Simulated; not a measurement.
Start of a relaxation of CaF2-ML on WTe2 (WTe2 trigonal-prismatic (1H), a metastable form; facing atoms over hollows or bridges; CaF2-ML a predicted or substrate-bound sheet, here free; layers strained to one cell):

```xyz
6
Lattice="3.5102 0.0000 0.0000 -1.7551 3.0399 0.0000 0.0000 0.0000 26.6200" Properties=species:S:1:pos:R:3 pbc="T T T"
Te     1.7551     1.0133     9.0000
W      0.0000     2.0266    10.8100
Te     1.7551     1.0133    12.6200
F      0.0000     0.0000    15.7200
Ca     1.7551     1.0133    16.6700
F      0.0000     2.0266    17.6200
```

Computed with PBE+D3(BJ) (plane waves to 420 eV, PAW). Scalar-relativistic, without spin–orbit coupling. Its k-point mesh 9×9×1, Fermi–Dirac width 0.01 eV. A dipole correction is on.

Held fixed: the whole cell; free forces relaxed under 0.012 eV/Å.

### Question
What does it relax into, and how much energy is released?

### Answer
The energy falls by 0.021 eV, and the end has space group P3m1, which the start had and the run cannot lower; the largest move of an atom within the cell is 0.097 Å (F4).

```xyz
6
Lattice="3.5102 0.0000 0.0000 -1.7551 3.0399 0.0000 0.0000 0.0000 26.6200" Properties=species:S:1:pos:R:3 pbc="T T T"
Te     1.7551     1.0133     9.0414
W      0.0000     2.0266    10.8654
Te     1.7551     1.0133    12.6832
F      0.0000     0.0000    15.6228
Ca     1.7551     1.0133    16.6123
F      0.0000     2.0266    17.6149
```
